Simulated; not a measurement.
# Unnamed-code run on K₄Br₂O (I4mm, 7 atoms in the cell): self-consistent single point

Method of the run: PBEsol, default PAW files made with PBE (plane waves; the unnamed code).

The input file:

Unnamed-code input:
```yaml
# K4Br2O
crystal:
  lattice:
    - [-2.584116, 2.584116, 8.290994]
    - [2.584116, -2.584116, 8.290994]
    - [2.584116, 2.584116, -8.290994]
  atoms:
    - { symbol: K, position: [0.157865, 0.157865, 0.000000] }
    - { symbol: K, position: [0.845150, 0.845150, 0.000000] }
    - { symbol: K, position: [0.500000, 0.000000, 0.500000] }
    - { symbol: K, position: [0.000000, 0.500000, 0.500000] }
    - { symbol: Br, position: [0.355850, 0.355850, 0.000000] }
    - { symbol: Br, position: [0.644150, 0.644150, 0.000000] }
    - { symbol: O, position: [0.000000, 0.000000, 0.000000] }
basis:
  ecutwfc: 420.0 eV
kpoints:
  mp_grid: { grid: [3, 3, 3] }
hamiltonian:
  xc: pbesol
  pseudopotentials: { kind: paw }
scf:
  occupations: { method: fixed }
output:
  forces: true
  eigenvalues: true
  stress: true
```

The program printed (abridged):

```
WARN dft: RAYON_NUM_THREADS=1 ignored (pool sized by the plan → 1); use --threads N
basis.fft_grid_basis auto: the FFT boxes are laid along the combinations [[1, 0, 1], [0, 1, 1], [0, 0, 1]] of the cell's own vectors, 5.168, 5.168 and 9.061 Å …
Pseudopotentials: kind: paw
Pseudopotential: K, paw, valence charge 9
Pseudopotential: Br, paw, valence charge 7
Pseudopotential: O, paw, valence charge 6
Crystal: 7 atoms, lattice volume = 221.458 Å³
Basis set: ecut = 420 eV, 4339 PW (Γ), FFT grids on a1+a3, a2+a3, a3, exchange–correlation on 72×72×128 points (8 copies of the dense FFT grid, shifted against one another)
Bands: 35, of which v1, the nominal top of the filled ones, is band 28 counted from 1 (27 counted from 0)
Symmetry: 8 space group operations
Space group: I4mm (ITA 107), of the structure as read, at distance tolerance 6.1e-5 Å
k-points: 6 of 27 (time reversal used)
PAW frozen core: K, regenerated for the run's functional, and the local potential with it
PAW frozen core: Br, regenerated for the run's functional, and the local potential with it
PAW frozen core: O, regenerated for the run's functional, and the local potential with it
Initial density: superposition of atomic densities (neutral atoms: chi_scale 0, normalization atom), corrected by the library's trained network
Initial wavefunctions: pseudopotential atomic-orbital guess
Eigensolver: davidson
Functional: x = pbesol(κ = 0.804, μ = 0.12345679012345678), c = pbesol(β = 0.046)
SCF iter   1: F=—  HF=-12105.591065 eV  |F-HF|=—  |Δ(HF+E_count)|=         —  Δρ=6.85e-3  dr2=1.08e-1  ethr=1.77e-3  ⟨swp⟩=5.3  Hψ=793  notcnv=0  defer=27
all-band conjugate gradients solve this SCF's bands
preconditioner: auto → Resta (q_TF=auto, 2.170 Å⁻¹)
SCF iter   2: F=—  HF=-12105.580790 eV  |F-HF|=—  |Δ(HF+E_count)|=   1.03e-2  Δρ=5.22e-3  dr2=5.39e-2  ethr=1.94e-4  ⟨swp⟩=2.0  Hψ=405  notcnv=0  defer=29
SCF iter   3: F=—  HF=-12105.570518 eV  |F-HF|=—  |Δ(HF+E_count)|=   1.03e-2  Δρ=8.96e-4  dr2=1.73e-3  ethr=9.62e-5  ⟨swp⟩=2.0  Hψ=339  notcnv=0  defer=25
SCF iter   4: F=—  HF=-12105.570643 eV  |F-HF|=—  |Δ(HF+E_count)|=   1.25e-4  Δρ=1.92e-4  dr2=9.59e-5  ethr=3.09e-6  ⟨swp⟩=2.2  Hψ=382  notcnv=0  defer=30
SCF iter   5: F=—  HF=-12105.570863 eV  |F-HF|=—  |Δ(HF+E_count)|=   2.20e-4  Δρ=4.04e-5  dr2=5.64e-6  ethr=1.71e-7  ⟨swp⟩=2.0  Hψ=330  notcnv=0  defer=30
SCF iter   6: F=—  HF=-12105.570866 eV  |F-HF|=—  |Δ(HF+E_count)|=   2.56e-6  Δρ=1.27e-5  dr2=3.08e-7  ethr=1.01e-8  ⟨swp⟩=2.0  Hψ=342  notcnv=0  defer=30
SCF iter   7: F=-12105.570866 eV  HF=-12105.570866 eV  |F-HF|=6.18e-8  |Δ(HF+E_count)|=   8.55e-7  Δρ=2.17e-6  dr2=2.06e-8  ethr=1.79e-10  ⟨swp⟩=18.0  Hψ=1379  notcnv=0
SCF 1 converged in 7 iterations: F = -12105.570866 eV  dr2 = 2.06e-8
SCF converged after 7 iterations
Free energy (F): -12105.570866 eV
Harris-Foulkes:  -12105.570866 eV  (|F-HF|=6.18e-8)
Internal energy: -12105.570866 eV  (E = F + TS)
E sigma→0 (E₀):  -12105.570866 eV
Fermi energy:    4.128145 eV
--- Per-component energies (eV) ---
  E_band       = -474.569791
  E_kinetic    = 1458.002840
  E_local      = -3671.323606  (includes V_loc(G=0)·N_el)
  E_nonlocal   = 243.563299
  E_hartree    = 1314.886200
  E_xc         = -1132.145824
  E_vxc        = -958.843532  (∫ρ·V_xc dr)
  E_paw        = -7604.492364  (= ΣΔE_a)
  E_vpaw       = -175.745778  (= ΣTr[D̂ρ^β])
  E_aug_tail   = 0.002369  (compensation charges beyond the density's cutoff)
  E_ewald      = -2714.715149
  E_core_change = 0.651369  (= ΣΔE_core)
  E_smearing   = -0.000000  (= −TS)
  E_closure    = 0.000000  (closes the sum)
  Σ components = -12105.570866   (vs F -12105.570866, Δ=0.00e0)
--- Forces (eV/Å), atoms counted from 1 ---
  atom   1  K     -0.00000000     0.00000000    -0.21349914
  atom   2  K      0.00000000     0.00000000     0.09471061
  atom   3  K      0.00000000     0.00000000     0.02425171
  atom   4  K     -0.00000000    -0.00000000     0.02425171
  atom   5  Br    -0.00000000     0.00000000     0.02331834
  atom   6  Br     0.00000000     0.00000000     0.01202074
  atom   7  O      0.00000000     0.00000000     0.03493584
  max |Σ_I F_I| component: 1.02e-5 eV/Å
--- Stress (GPa, compression-positive) ---
       -0.513716       0.000000      -0.000000
        0.000000      -0.513716      -0.000000
       -0.000000      -0.000000      -0.816116
  P = ⅓ Tr σ = -0.6145 GPa (-6.145 kbar)
  The stress holds the Pulay correction. Without it, at fixed plane waves, as pw.x and ABINIT print it: P = -0.6790 GPa
--- Band table (eV; the first three rows and the last of 6) ---
  k-point 0: bands = ["-26.4379", "-26.3993", "-25.4955", "-25.4255", "-11.2983", "-11.2593", "-10.8104", "-10.0801", "-10.0801", "-10.0497", "-10.0497", "-9.8692", "-9.4323", "-9.2562", "-9.2562", "-9.1873", "-9.1609", "-8.8082", "-8.8082", [...]
  k-point 1: bands = ["-26.4369", "-26.3983", "-25.4682", "-25.4507", "-11.3243", "-11.2595", "-11.1788", "-10.1017", "-10.0717", "-10.0562", "-10.0418", "-9.8703", "-9.5930", "-9.3015", "-9.1920", "-9.1817", "-9.0328", "-8.6956", "-8.2573", [...]
  k-point 2: bands = ["-26.4373", "-26.3988", "-25.4776", "-25.4425", "-11.3193", "-11.2833", "-11.0042", "-10.0774", "-10.0540", "-10.0450", "-10.0235", "-9.8835", "-9.5365", "-9.2039", "-9.1938", "-9.1750", "-9.1673", "-8.8668", "-8.4368", [...]
  k-point 5: bands = ["-26.4373", "-26.3989", "-25.4776", "-25.4425", "-11.3196", "-11.2840", "-10.9970", "-10.0794", "-10.0526", "-10.0429", "-10.0244", "-9.9102", "-9.5237", "-9.2038", "-9.1842", "-9.1808", "-9.1642", "-8.8669", "-8.4356", [...]
```

The run converged in 7 iterations.

The starting cell comes from a database of computed structures (which also holds hypothetical and non-ambient phases and stackings), without a prior relaxation at this level. Its lattice was rescaled by up to half a per cent. One atom was moved a little off its site on purpose. The unnamed code's pressure includes its estimate of the finite-basis (Pulay) stress.
